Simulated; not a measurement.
Unnamed-code run on BeTe (F-43m, 2 atoms in the cell): self-consistent single point.

Method of the run: HSE06, PAW files made with PBE (plane waves; the unnamed code).

```
BeTe
1.0
    0.00000     2.78304     2.78304
    2.78304     0.00000     2.78304
    2.78304     2.78304     0.00000
Be Te
1 1
Cartesian
  0.00000   0.00000   0.00000
  4.17456   4.17456   4.17456
```

Reference input (self-consistent single point, DFT, HSE06, plane waves, PAW files made with PBE): basis.ecutwfc = 420 eV; kpoints.mp_grid.grid = 5 5 5; hamiltonian.xc = hse06; hamiltonian.pseudopotentials = {kind: paw} (the program's default PAW files); scf.occupations.method = fermi_dirac; scf.occupations.width = 0.01 eV. This run's input differs from it in these lines:

Unnamed-code input:
```diff
@@ -12,3 +12,3 @@
 kpoints:
-  mp_grid: { grid: [5, 5, 5] }
+  mp_grid: { grid: [6, 6, 6] }
 hamiltonian:
```

Log, with long lists cut:

```
   [... inner SCF lines left out ...]
SCF 1 stopped early in 4 iterations: F = -7073.509870 eV  dr2 = 2.26e-4
Functional: x = pbe(κ = 0.804, μ = 0.2195149727645171) + 0.25 (exact − pbe) at short range (hse, ω = 0.20786987370883472 Å⁻¹), c = pbe(β = 0.06672455060314922); HSE06 as pw.x's `hse` composes it (authors' and Libxc's form: `xc: wpbeh`)
Exchange kernel: α = 0.2500, screened, ω = 0.2079 Å⁻¹, Wigner–Seitz truncation, v(0) = 1046.5555 eV·Å³, q-mesh 6×6×6, nearest image of the exchange supercell L = 23.61 Å, pair-density grid 15×15×15, without the augmentation charges, whose exchange [...]
SCF 2 stopped early in 5 iterations: F = -7078.263551 eV  dr2 = 4.08e-7
hybrid outer 1: dexx = +2.578e-3 eV, tail = 1.08e-5 eV
Exchange kernel: α = 0.2500, screened, ω = 0.2079 Å⁻¹, Wigner–Seitz truncation, v(0) = 1046.5555 eV·Å³, q-mesh 6×6×6, nearest image of the exchange supercell L = 23.61 Å, pair-density grid 15×15×15, without the augmentation charges, whose exchange [...]
SCF 3 converged in 3 iterations: F = -7078.263545 eV  dr2 = 7.00e-9
hybrid outer 2: dexx = +1.147e-7 eV, tail = 1.94e-8 eV, Δε = 1.14e-3 eV (about 8.83e-5 eV left of the loop's levels)
hybrid SCF converged: 2 outer / 8 inner (+4 warm-up), last move |dexx| = 1.15e-7 eV, tail = 1.94e-8 eV
Stability not checked (fock_operator)
Free energy (F): -7078.263545 eV
Frozen-core exchange: fock
Internal energy: -7078.263545 eV  (E = F + TS)
E sigma→0 (E₀):  -7078.263545 eV
Fermi energy:    8.713422 eV
--- Forces (eV/Å), atoms counted from 1 ---
  atom   1  Be    -0.00000000     0.00000000     0.00000000
  atom   2  Te     0.00000000     0.00000000    -0.00000000
--- Stress (GPa, compression-positive) ---
        2.272015       0.000000      -0.000000
        0.000000       2.272015       0.000000
       -0.000000       0.000000       2.272015
  P = ⅓ Tr σ = 2.2720 GPa (22.720 kbar)
  The stress holds the Pulay correction. Without it, at fixed plane waves, as pw.x and ABINIT print it: P = 2.2488 GPa
```

The run converged, with 12 iterations in all over 3 SCF loops. Against the reference run the free energy goes down by 7.3 meV/atom, the pressure goes from 2.38 to 2.27 GPa and the gap on the mesh goes from 2.696 to 2.567 eV.

The starting cell comes from a database of computed structures (which also holds hypothetical and non-ambient phases and stackings), without a prior relaxation at this level. Its lattice was rescaled by a random factor within 2.5 % of one. Spin-orbit coupling is off. The unnamed code's pressure includes its estimate of the finite-basis (Pulay) stress.
